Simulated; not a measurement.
**AlAs (F-43m): band-edge transport data**

Here is the system:

```xyz
2
Lattice="0.0000 2.8382 2.8382 2.8382 0.0000 2.8382 2.8382 2.8382 0.0000" Properties=species:S:1:pos:R:3 pbc="T T T"
Al     0.0000     0.0000     0.0000
As     4.2573     4.2573     4.2573
```

All values below come from r2SCAN with spin-orbit coupling, rigid bands (plane waves, PAW). Cell: cell and atoms relaxed with r2SCAN.

| Item | Value |
|---|---|
| band gap | 1.72 eV |
| electron conductivity mass (300 K, dilute) | 0.33 mₑ |
| hole conductivity mass (300 K, dilute) | 0.59 mₑ |
| effective density of states N_c (300 K) | 1.8e19 cm⁻³ |
| effective density of states N_v (300 K) | 2.4e19 cm⁻³ |
| density-of-states mass, electrons | 0.79 mₑ |
| density-of-states mass, holes | 0.97 mₑ |
| Seebeck coefficient, n-type 1e19 cm⁻³, 300 K | -264 μV/K |
| best n-type power factor at 300 K for τ = 10 fs (best axis; densities from 1e16 to 1e21 cm⁻³ tried, whether or not they can be reached) | 8.0 μW/(cm·K²) at 1e20 cm⁻³ |
| Seebeck coefficient, p-type 1e19 cm⁻³, 300 K | 304 μV/K |

Rigid bands; masses and Seebeck coefficients take one relaxation time τ for all states and one kind of carrier; polarons and phonon drag are left out.
